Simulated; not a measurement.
Defect migration in Be2C (Fm-3m): Be vacancy, charge state -2. All values below come from PBE, PAW (plane waves to 420 eV).

Cell of 96 host sites held at the relaxed PBE lattice; a 2×2×2 k-point mesh shifted by half a step; Fermi-Dirac width 0.01 eV, spin-restricted; finite-size errors left in. Static, classical nuclei. The charge state is imposed; whether it is stable for some Fermi level was not computed. Forms of the defect that were not tried may lie lower.

The step: one Be atom jumps into the vacancy from a nearby Be site. Atoms about the jump, Cartesian Å from the middle of the jump, before and after:

| atom | x0 | y0 | z0 | x1 | y1 | z1 |
|---|---|---|---|---|---|---|
| Be1 | 0.00 | 0.00 | 0.91 | 0.00 | 0.00 | -0.91 |
| C2 | 1.14 | 1.14 | 0.06 | 1.14 | 1.14 | -0.05 |
| C3 | -1.14 | -1.14 | 0.06 | -1.14 | -1.14 | -0.05 |
| Be4 | 0.02 | 2.16 | 1.08 | 0.00 | 2.00 | 1.08 |
| Be5 | -2.15 | -0.02 | 1.07 | -2.00 | 0.00 | 1.08 |
| Be6 | 0.00 | 2.00 | -1.08 | 0.02 | 2.16 | -1.07 |
| Be7 | -2.00 | 0.00 | -1.08 | -2.16 | -0.02 | -1.07 |
| Be8 | -0.03 | -2.16 | 1.08 | 0.00 | -2.00 | 1.08 |
| Be9 | 2.15 | 0.03 | 1.08 | 2.00 | 0.00 | 1.08 |
| Be10 | 2.00 | 0.00 | -1.08 | 2.16 | 0.03 | -1.07 |
| Be11 | 0.00 | -2.00 | -1.08 | -0.02 | -2.15 | -1.07 |
| C12 | -1.09 | 1.09 | 2.16 | -1.14 | 1.14 | 2.22 |
| C13 | -1.14 | 1.14 | -2.22 | -1.08 | 1.09 | -2.16 |
| C14 | 1.08 | -1.08 | 2.16 | 1.14 | -1.14 | 2.22 |
| C15 | 1.14 | -1.14 | -2.22 | 1.08 | -1.08 | -2.16 |
| Be16 | 0.00 | 0.00 | -3.08 | 0.00 | 0.00 | -3.24 |
| Be17 | 0.00 | 0.00 | 3.25 | 0.00 | 0.00 | 3.09 |

**Question.** Give the saddle-point geometry and the barrier.

**Answer.** 
| atom | x | y | z |
|---|---|---|---|
| Be1 | -0.02 | 0.02 | 0.01 |
| C2 | 1.17 | 1.17 | 0.01 |
| C3 | -1.18 | -1.17 | 0.01 |
| Be4 | 0.00 | 2.09 | 1.11 |
| Be5 | -2.10 | -0.01 | 1.11 |
| Be6 | 0.00 | 2.09 | -1.10 |
| Be7 | -2.10 | -0.01 | -1.10 |
| Be8 | -0.01 | -2.09 | 1.11 |
| Be9 | 2.08 | 0.01 | 1.11 |
| Be10 | 2.08 | 0.01 | -1.10 |
| Be11 | -0.01 | -2.09 | -1.10 |
| C12 | -1.13 | 1.13 | 2.21 |
| C13 | -1.13 | 1.13 | -2.19 |
| C14 | 1.13 | -1.13 | 2.21 |
| C15 | 1.13 | -1.13 | -2.20 |
| Be16 | 0.00 | 0.00 | -3.13 |
| Be17 | 0.00 | 0.00 | 3.14 |
It lies 0.65 eV above the start and 0.65 eV above the end. The saddle point's order was not checked, and it lies on a symmetry element of the cell, where a band can be held.
